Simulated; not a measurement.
For Ti3Al (model structure, started from the D019 type, P6₃/mmc, No. 194, 8 atoms in the cell), PBE-D3(BJ) (PAW) gives:

| Item | Value |
|---|---|
| lattice constant a | 5.660 Å |
| lattice parameter c | 4.587 Å |
| cohesive energy | 5.66 eV/atom |

**Question.** What does r²SCAN (PAW) give for the same quantities?

**Answer.** 
- lattice constant a: 5.748 Å (increases by 1.6 %)
- lattice parameter c: 4.632 Å (goes up by 1.0 %)
- cohesive energy: 4.71 eV/atom (drops by 0.95 eV/atom)

Changes are worked out from the printed values.

Unless a cell is named, each level is at its own relaxed cell (PBE-D3(BJ) 15.91, r²SCAN 16.57 Å³/atom).

The crystal itself was run without spin with PBE-D3(BJ), r²SCAN; a magnetic state was not tried in these runs. The cohesive energies are taken against spin-polarised free atoms, with a moment of 4 μB for Ti (a quintet; the real atom's ground state is a triplet) and 1 μB for Al.

The program's density-functional and Hartree–Fock values are scalar-relativistic unless marked +SOC, with PAW data made under PBE.

A model structure was made by putting elements into a prototype or built by hand; here it ended with the formula and space group of a phase in our tables.
